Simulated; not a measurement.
**Si on the Ge site (germanium host)**

All values below come from PBE, PAW (plane waves to 420 eV). Details: 64-site cell; 2×2×2 shifted k-points; start: the Ge site; the functional closes the host's gap; neutral cell of one size, so no charge correction is needed.

Neighbours after relaxation, in Å: of the Si atom: Ge 2.45, Ge 2.45, Ge 2.45, Ge 2.45.

Formation energies E_f are those of the neutral cell. Chemical conditions: host crystal and elements as references (Δμ(Ge) = 0.00 eV, Δμ(Si) = 0.00 eV; Si taken from its element, since no compound that bounds it was computed at this level; only phases computed here count, gases as isolated molecules at 0 K). Reference phases: Ge: germanium, Si: silicon.

```tsv
charge	moment (μB)	point group	largest move off a lattice site (Å)	E_f, host crystal and elements as references (eV)
0	not spin-polarised	Td	0.05	0.07
```

Point groups are those of the whole cell at tolerances of 0.03 and 0.1 Å ("near" where only the looser one holds); none is given for unsettled states.

All states together cost about 30 core-minutes (a rough figure).
